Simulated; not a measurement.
CaF2 (Pnma, No. 62, 12 atoms in the cell; start mp-10464; another space group than a measured phase of this formula) was calculated with G0W0@PBEsol+SOC (plane waves, hard PAW, contour deformation, complete-basis limit, spin–orbit shift from PBEsol).

Numerical settings: largest k mesh 4×8×4 (not extrapolated in the mesh).

Cell (relaxed with PBEsol):

Space group Pnma (No. 62); a = 5.9032 Å, b = 3.5637 Å, c = 6.9518 Å, α = 90.00°, β = 90.00°, γ = 90.00°

| atom | site | symmetry | x | y | z |
|---|---|---|---|---|---|
| Ca | 4c | .m. | 0.2495 | 0.7500 | 0.3916 |
| F | 4c | .m. | 0.4816 | 0.2500 | 0.1628 |
| F | 4c | .m. | 0.1421 | 0.7500 | 0.0756 |

Problem. Predict the band gap.

Solution. 
- band gap: 11.57 eV ± 0.05

Note: spin–orbit coupling enters as the shift of the gap found with a semilocal functional.

A ± joins the spread of the basis fit and the last step in the k mesh; it leaves out the method's own miss.

The computed numbers hold no vibrational or temperature effects.

A start named mp-… is a Materials Project structure, which need not be a measured phase.
